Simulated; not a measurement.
Start of a relaxation of Zr-slab on MoSe2 (a run towards one local minimum of the spacing) (MoSe2 trigonal-prismatic (1H); facing atoms over hollows or bridges; layers strained to one cell):

```
CELL_PARAMETERS angstrom
      3.28228     0.00000     0.00000
     -1.64114     2.84254     0.00000
      0.00000     0.00000    31.92000
ATOMIC_POSITIONS crystal
  Se 0.66667 0.33333 0.28195
  Mo 0.33333 0.66667 0.33427
  Se 0.66667 0.33333 0.38659
  Zr 0.00000 0.00000 0.47744
  Zr 0.66667 0.33333 0.55764
  Zr 0.00000 0.00000 0.63784
  Zr 0.66667 0.33333 0.71805
```

These are PBE+D3(BJ) (plane waves to 420 eV, PAW) values and carry that method's errors. Scalar-relativistic, without spin–orbit coupling; the runs are not spin-polarised. Its k-point mesh 15×15×1, Fermi–Dirac width 0.05 eV. A dipole correction is on.

Held fixed: the whole cell; x and y of atoms 6, 7 are held; free forces relaxed under 0.012 eV/Å.

Task: What does it relax into, and how much energy is released?

Result: The energy falls by 0.390 eV, and the end has space group P3m1, which the start had and the run cannot lower; the largest move of an atom within the cell is 0.500 Å (Se3).

```
CELL_PARAMETERS angstrom
      3.28228     0.00000     0.00000
     -1.64114     2.84254     0.00000
      0.00000     0.00000    31.92000
ATOMIC_POSITIONS crystal
  Se 0.66667 0.33333 0.29348
  Mo 0.33333 0.66667 0.34543
  Se 0.66667 0.33333 0.40227
  Zr 0.00000 0.00000 0.47217
  Zr 0.66667 0.33333 0.54810
  Zr 0.00000 0.00000 0.62900
  Zr 0.66667 0.33333 0.70335
```
